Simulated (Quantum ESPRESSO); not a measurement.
**A self-consistent single point of Ca₂Pb (Fm-3m, 3 atoms in the cell) with Quantum ESPRESSO**

Level of theory: LDA (PW92), PseudoDojo standard norm-conserving (LDA) pseudopotentials (plane waves; Quantum ESPRESSO).

The input file:

```fortran
&CONTROL
   calculation = 'scf'
   prefix = 'pwscf'
   outdir = './work'
   pseudo_dir = './'
   tprnfor = .true.
   tstress = .true.
/
&SYSTEM
   ibrav = 0
   nat = 3
   ntyp = 2
   ecutwfc = 75
   occupations = 'fixed'
   nbnd = 21
/
&ELECTRONS
   conv_thr = 1.0e-11
   mixing_beta = 0.7
/
ATOMIC_SPECIES
Ca    40.0780  Ca.upf
Pb   207.2000  Pb.upf
CELL_PARAMETERS {angstrom}
   0.0000000000     3.8205830000     3.8205830000
   3.8205830000     0.0000000000     3.8205830000
   3.8205830000     3.8205830000     0.0000000000
ATOMIC_POSITIONS {crystal}
Ca    0.7500000000    0.7500000000    0.7500000000
Ca    0.2500000000    0.2500000000    0.2500000000
Pb    0.0000000000    0.0000000000    0.0000000000
K_POINTS {automatic}
3 3 3  0 0 0
```

Output (repeated stretches shortened):

```
     Message from routine setup:
     using ibrav=0 with symmetry is DISCOURAGED, use correct ibrav instead
     G-vector sticks info
     --------------------
     sticks:   dense  smooth     PW     G-vecs:    dense   smooth      PW
     Sum        2161    2161    583                66027    66027    9409

     bravais-lattice index     =            0
     lattice parameter (alat)  =      10.2104  a.u.
     unit-cell volume          =     752.6889 (a.u.)^3
     number of atoms/cell      =            3
     number of atomic types    =            2
     number of electrons       =        34.00
     number of Kohn-Sham states=           21
     kinetic-energy cutoff     =      75.0000  Ry
     charge density cutoff     =     300.0000  Ry
     scf convergence threshold =      1.0E-11
     mixing beta               =       0.7000
     number of iterations used =            8  plain     mixing
     Exchange-correlation= SLA  PW   NOGX NOGC
                           (   1   4   0   0   0   0   0)

     crystal axes: (cart. coord. in units of alat)
               a(1) = (   0.000000   0.707107   0.707107 )
               a(2) = (   0.707107   0.000000   0.707107 )
               a(3) = (   0.707107   0.707107   0.000000 )

     reciprocal axes: (cart. coord. in units 2 pi/alat)
               b(1) = ( -0.707107  0.707107  0.707107 )
               b(2) = (  0.707107 -0.707107  0.707107 )
               b(3) = (  0.707107  0.707107 -0.707107 )

     ./Ca.upf
     Pseudo is Norm-conserving + core correction, Zval = 10.0
     Using radial grid of 1724 points,  6 beta functions with:

     ./Pb.upf
     Pseudo is Norm-conserving + core correction, Zval = 14.0
     Using radial grid of 1638 points,  6 beta functions with:

     atomic species   valence    mass     pseudopotential
     Ca               10.00    40.07800     Ca( 1.00)
     Pb               14.00   207.20000     Pb( 1.00)

     48 Sym. Ops., with inversion, found

   Cartesian axes

     site n.     atom                  positions (alat units)
         1        Ca     tau(   1) = (   1.0606602   1.0606602   1.0606602  )
         2        Ca     tau(   2) = (   0.3535534   0.3535534   0.3535534  )
         3        Pb     tau(   3) = (   0.0000000   0.0000000   0.0000000  )

     number of k points=     4
                       cart. coord. in units 2pi/alat
        k(    1) = (   0.0000000   0.0000000   0.0000000), wk =   0.0740741
        k(    2) = (   0.2357023   0.2357023  -0.2357023), wk =   0.5925926
        k(    3) = (   0.4714045   0.0000000   0.0000000), wk =   0.4444444
        k(    4) = (  -0.0000000  -0.4714045   0.4714045), wk =   0.8888889

     Dense  grid:    66027 G-vectors     FFT dimensions: (  60,  60,  60)

     Initial potential from superposition of free atoms

     starting charge      33.9898, renormalised to      34.0000

     Self-consistent Calculation

     iteration #  1     ecut=    75.00 Ry     beta= 0.70
     Davidson diagonalization with overlap
     ethr =  1.00E-02,  avg # of iterations =  6.5

     Threshold (ethr) on eigenvalues was too large:
     Diagonalizing with lowered threshold

     Davidson diagonalization with overlap
     ethr =  4.27E-04,  avg # of iterations =  5.8

     total energy              =    -295.31799290 Ry
     estimated scf accuracy    <       0.09769740 Ry

     iteration #  2     ecut=    75.00 Ry     beta= 0.70
     Davidson diagonalization with overlap
     ethr =  2.87E-04,  avg # of iterations =  4.0

     total energy              =    -295.33278718 Ry
     estimated scf accuracy    <       0.01010387 Ry

     iteration #  3     ecut=    75.00 Ry     beta= 0.70
     Davidson diagonalization with overlap
     ethr =  2.97E-05,  avg # of iterations = 14.0

     total energy              =    -295.33640669 Ry
     estimated scf accuracy    <       0.00125920 Ry

   [... 6 blocks of this kind left out ...]

     iteration # 10     ecut=    75.00 Ry     beta= 0.70
     Davidson diagonalization with overlap
     ethr =  2.16E-13,  avg # of iterations =  5.8

     total energy              =    -295.33674343 Ry
     estimated scf accuracy    <          1.9E-11 Ry

     iteration # 11     ecut=    75.00 Ry     beta= 0.70
     Davidson diagonalization with overlap
     ethr =  1.00E-13,  avg # of iterations =  3.2

     End of self-consistent calculation

          k = 0.0000 0.0000 0.0000 (  8363 PWs)   bands (ev):

   -35.0077 -34.9877 -16.2801 -16.2801 -16.2801 -16.1994 -16.1994 -16.1994
    -9.5496  -9.5496  -9.5496  -9.5188  -9.5188  -2.0425   5.5180   5.5180
     5.5180   6.5313   7.5187   7.5187  10.1264

          k = 0.2357 0.2357-0.2357 (  8252 PWs)   bands (ev):

   -35.0026 -34.9926 -16.2612 -16.2603 -16.2603 -16.2239 -16.2200 -16.2200
    -9.5572  -9.5508  -9.5508  -9.5177  -9.5177  -1.7416   4.0192   5.6766
     5.6766   7.7533   7.7533   7.9622   8.7343

   [... 2 blocks of this kind left out ...]

     highest occupied, lowest unoccupied level (ev):     5.7145    6.5313

!    total energy              =    -295.33674343 Ry
     estimated scf accuracy    <          9.8E-14 Ry

     The total energy is the sum of the following terms:
     one-electron contribution =    -130.51269391 Ry
     hartree contribution      =      75.60144183 Ry
     xc contribution           =     -68.49434264 Ry
     ewald contribution        =    -171.93114871 Ry

     convergence has been achieved in  11 iterations

     Forces acting on atoms (cartesian axes, Ry/au):

     atom    1 type  1   force =    -0.00000000    0.00000000    0.00000000
   [... zero for the other atoms too ...]

     Total force =     0.000000     Total SCF correction =     0.000000

          total   stress  (Ry/bohr**3)                   (kbar)     P=      -27.59
  -0.00018755   0.00000000   0.00000000          -27.59        0.00        0.00
   0.00000000  -0.00018755   0.00000000            0.00      -27.59        0.00
   0.00000000   0.00000000  -0.00018755            0.00        0.00      -27.59

   JOB DONE.
```

The run converged in 11 iterations.

The starting cell comes from a database of computed structures (which also holds hypothetical and non-ambient phases and stackings), without a prior relaxation at this level. Its lattice was rescaled by up to half a per cent. Spin-orbit coupling is off.
